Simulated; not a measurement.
CsPbBr3 under load (untilted cubic perovskite with five atoms a cell, strained to space group R-3m; not the orthorhombic room-temperature phase), PBEsol with spin-orbit coupling, rigid bands. Condition of this run: uniaxial stress along [111] of -1 GPa (compression positive) (the target of the relaxation). Band gap 0.31 eV, N_c = 6.56e17 cm⁻³ and N_v = 6.28e17 cm⁻³ at 300 K, conductivity masses of 0.101 mₑ (electrons) and 0.100 mₑ (holes). Take k_BT = 0.02585 eV.

Task: What thermal injection velocity √(2k_BT/πm) limits a ballistic channel?

Result: 1.69e7 cm/s for electrons and 1.70e7 cm/s for holes, a ratio of √(m_h/m_e) = 0.995, for dilute carriers.

Task: Find the intrinsic carrier density and the intrinsic Fermi level.

Result: n_i = √(N_c N_v) exp(−E_g/2k_BT) = 6.42e17 × exp(−6.00) = 1.6e15 cm⁻³. The level lies (k_BT/2) ln(N_v/N_c) = -1 meV from mid-gap (positive towards the conduction band). Each 0.1 eV added to the gap lowers n_i by a factor of 6.9.

Task: What built-in voltage has an abrupt junction with N_A = 1e17 and N_D = 1e17 cm⁻³, all dopants ionised?

Result: V_bi = E_g/e − (k_BT/e) ln(N_c N_v/(N_A N_D)) = 0.31 − 0.02585 × 3.72 = 0.21 V, for the computed gap.

Rigid bands with the computed gap, which PBEsol with spin-orbit coupling puts far below the measured one, so the real n_i is many orders of magnitude lower and the real V_bi much higher; masses take one relaxation time for all states.
